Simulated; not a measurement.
# Effect of ↑↓ start, q = (0, 1/2, 1/2), 2 atoms on Ni

Base system: Ni in the fcc (Cu type) structure (space group Fm-3m, No. 225; a = 3.4628 Å; ferromagnetic).

The change: the moments start antiparallel in the pattern ↑↓ in a 2-atom cell (cell doubled with q = (0, 1/2, 1/2) in the reciprocal basis of the base), and the cell is relaxed again.

Computed with PBEsol (PAW, no SOC). Γ-centred 26×26×26 mesh, Fermi–Dirac width 0.05 eV, for the changed cell.

```json
[
 {"quantity": "space group (of the atoms, moments ignored)", "base": "Fm-3m (No. 225)", "changed": "Fm-3m (No. 225), within 0.01 Å", "shift": "–"},
 {"quantity": "shortest interatomic distance", "base": "2.449 Å", "changed": "2.444 Å", "shift": "-0.0044 Å"},
 {"quantity": "energy relative to the base (σ→0) (to 0.01 eV only: unlike meshes or grids)", "base": "0.00 eV/atom", "changed": "+0.05 eV/atom", "shift": "+0.05 eV/atom"},
 {"quantity": "band gap", "base": "zero", "changed": "zero", "shift": "–"},
 {"quantity": "magnetic state", "base": "ferromagnetic", "changed": "non-magnetic", "shift": "–"},
 {"quantity": "largest site moment", "base": "0.65 μB", "changed": "0.00 μB", "shift": "-0.65 μB"}
]
```

Final structure:

```yaml
crystal:
  lattice:
    - [-1.22295, 1.22295, 1.72698]
    - [1.22295, -1.22295, 1.72698]
    - [1.22295, 1.22295, -1.72698]
  atoms:
    - { symbol: Ni, position: [0.00000, 0.00000, 0.00000] }
```

Cost of the whole job for the changed cell (relaxation, final SCF and bands): very roughly 2.3 core-minutes.

The magnetic state is the one reached from the starting moments; the real material's order can differ, and small cells can't hold many antiferromagnetic ones. Stability against distortions was not tested. Seeded moments were not kept for ↑↓ start, q = (0, 1/2, 1/2), 2 atoms. Spin-polarised in the final run: base; the other runs are not.
